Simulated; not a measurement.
AlSb under load (space group R3m), r2SCAN with spin-orbit coupling, rigid bands. Condition of this run: uniaxial stress along [111] of 2 GPa (compression positive) (the target of the relaxation). Band gap 1.17 eV, N_c = 5.13e19 cm⁻³ and N_v = 4.36e18 cm⁻³ at 300 K, direction-averaged conductivity masses of 0.348 mₑ (electrons) and 0.284 mₑ (holes). Take k_BT = 0.02585 eV.

Problem. What built-in voltage has an abrupt junction with N_A = 1e17 and N_D = 1e17 cm⁻³, all dopants ionised?

Solution. V_bi = E_g/e − (k_BT/e) ln(N_c N_v/(N_A N_D)) = 1.17 − 0.02585 × 10.02 = 0.91 V, for the computed gap.

Problem. Find the intrinsic carrier density and the intrinsic Fermi level.

Solution. n_i = √(N_c N_v) exp(−E_g/2k_BT) = 1.50e19 × exp(−22.63) = 2.2e9 cm⁻³. The level lies (k_BT/2) ln(N_v/N_c) = -32 meV from mid-gap (positive towards the conduction band). Each 0.1 eV added to the gap lowers n_i by a factor of 6.9.

Problem. What thermal injection velocity √(2k_BT/πm) do the direction-averaged masses give for a ballistic channel?

Solution. 9.12e6 cm/s for electrons and 1.01e7 cm/s for holes, a ratio of √(m_h/m_e) = 0.903, for dilute carriers. Under this load both masses differ strongly along and across [111], so a real channel's velocities and their ratio depend on its direction.

Rigid bands with the computed gap; masses take one relaxation time for all states.
